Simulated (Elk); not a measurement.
## Short convergence ladders for Mo (Im-3m, 1 atom in the cell)

```
Mo
1.0
   -1.56713     1.56713     1.56713
    1.56713    -1.56713     1.56713
    1.56713     1.56713    -1.56713
Mo
1
Direct
  0.00000   0.00000   0.00000
```

Base method: LDA (PW92), all-electron FP-LAPW, Elk's shipped species files, APW+lo basis with extra local orbitals (Elk 10.2.4).

Base settings: rgkmax = 7.5; swidth = 0.00367493 Ha; ngridk = 9 9 9; gmaxvr = 14 1/bohr; nxlo = 2; lorbcnd = true; lmaxi = 3; maxscl = 100.

**The width of Gaussian smearing**

In this ladder: ngridk = 15 15 15; stype = 0.

Narrow widths need finer meshes than wide ones, so the last steps can hold mesh noise.

Only quantities that move along the ladder and can be compared are tabulated; pressure and forces are left out, as mesh noise rules them at narrow widths.

| swidth | total energy (no entropy term) less the last step's (meV/atom) |
|---|---|
| 0.0367493 Ha | 199.97 |
| 0.0183747 Ha | 41.62 |
| 0.0110248 Ha | 14.32 |
| 0.00734986 Ha | 6.09 |
| 0.00367493 Ha | 1.30 |
| 0.00183747 Ha | 0.00 |

Widest swidth that holds the total energy (no entropy term) within 5 meV/atom of the last step, with all finer ones: 0.00367493 Ha; the step before is off by 6.1 meV/atom.

**The SCF threshold**

Moved along: epsengy.

The mesh stays at the base's, so the ladder's end is converged at best in this setting alone.

Only quantities that move along the ladder and can be compared are tabulated.

```csv
epspot,free energy less the last step's (meV/atom)
3.7e-05 Ha,1.01
3.7e-06 Ha,0.14
3.7e-07 Ha,-0.01
3.7e-08 Ha,0.00
3.7e-09 Ha,0.00
```

Coarsest epspot that holds the free energy within 0.5 meV/atom of the last step, with all finer ones: 3.7e-06 Ha; the step before is off by 1.0 meV/atom.

On the base run: the starting cell has typed, rounded lattice constants, without a prior relaxation at this level. Its lattice was rescaled by up to half a per cent. Spin polarisation is off. Values depend on the basis (sphere radii, cutoffs, local orbitals), which need not be converged.

Left out of this page: 2 runs of the series outside the window shown, repeating another row's setting, or not comparable; 5 runs of the series failed or unconverged.
